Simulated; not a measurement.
We look at the energy of one form of WO3 over another. The value is E(A) − E(B), in meV per atom.

A: WO3 (Pbcn), 32 atoms in the cell; this is a cell whose start was taken from, or built on, an entry of a structure database, and that this text hasn't matched to a measured one; spin state with PBE: run without spin, k-point mesh 5×5×5 on the run's own vectors.
```
CELL_PARAMETERS angstrom
      7.51246     0.00000    -0.05846
      0.00000    -7.74188     0.00000
     -0.06070     0.00000    -7.88263
ATOMIC_POSITIONS crystal
  O  0.25080 0.25872 0.25342
  O  0.24920 0.75872 0.24658
  O  0.74920 0.74128 0.74658
  O  0.75080 0.24128 0.75342
  O  0.25064 0.01225 0.00361
  O  0.24936 0.51225 0.49639
  O  0.74936 0.98775 0.99639
  O  0.75064 0.48775 0.50361
  O  0.99986 0.00082 0.24945
  O  0.50014 0.50082 0.25055
  O  0.00014 0.99918 0.75055
  O  0.49986 0.49918 0.74945
  O  0.24920 0.25873 0.75385
  O  0.25080 0.75873 0.74615
  O  0.75080 0.74127 0.24615
  O  0.74920 0.24127 0.25385
  W  0.25037 0.02895 0.77950
  W  0.24963 0.52895 0.72050
  W  0.74963 0.97105 0.22050
  W  0.75037 0.47105 0.27950
  W  0.24964 0.02899 0.27946
  W  0.25036 0.52899 0.22054
  W  0.75036 0.97101 0.72054
  W  0.74964 0.47101 0.77946
  O  0.25066 0.51269 0.99641
  O  0.24934 0.01269 0.50359
  O  0.74934 0.48731 0.00359
  O  0.75066 0.98731 0.49641
  O  0.00015 0.49918 0.24943
  O  0.49985 0.99918 0.25057
  O  0.99985 0.50082 0.75057
  O  0.50015 0.00082 0.74943
```

B: WO3 (P4/nmm), 8 atoms in the cell; spin state with PBE: run without spin, k-point mesh 8×6×6 on the run's own vectors.
```yaml
crystal:
  lattice:
    - [0.00000, 0.00000, 4.01369]
    - [5.34326, 0.00000, 0.00000]
    - [0.00000, 5.34326, 0.00000]
  atoms:
    - { symbol: W, position: [0.93158, 0.50000, 0.00000] }
    - { symbol: W, position: [0.06842, 0.00000, 0.50000] }
    - { symbol: O, position: [0.49511, 0.50000, 0.00000] }
    - { symbol: O, position: [0.50489, 0.00000, 0.50000] }
    - { symbol: O, position: [0.00000, 0.25000, 0.25000] }
    - { symbol: O, position: [0.00000, 0.25000, 0.75000] }
    - { symbol: O, position: [0.00000, 0.75000, 0.75000] }
    - { symbol: O, position: [0.00000, 0.75000, 0.25000] }
```

All numbers come from an electronic-structure code, plane waves with PAW, the program's default PAW set, cutoff 420 eV. The structures are at rest with PBE; other levels are single points on them. HSE06 runs on coarser k-point meshes, mended by the PBE difference between the two meshes. Neutral cells; Fermi-Dirac smearing of at most 0.05 eV in the solids, energies taken to zero width. The lattices are those relaxed with PBE, so at other levels the solids can be strained. Larger cells are relaxed from a start prepared with the learned potential CHGNet, on a coarser mesh till forces fall under 0.03 eV/Å, which some starts already meet. A dispersion term (D3(BJ), or D4 for r2SCAN) was computed beside these levels and is taken off wherever the name lacks it. Nuclei at rest; no vibrational terms. The structures are the rest points that the relaxations reached, not proven lowest. The runs are scalar-relativistic, without spin-orbit coupling. The d electrons get no Hubbard U.

### Question
What value does HSE06 give?

### Answer
-8 meV/atom for A less B, so WO3 (Pbcn) (A) lies lower.
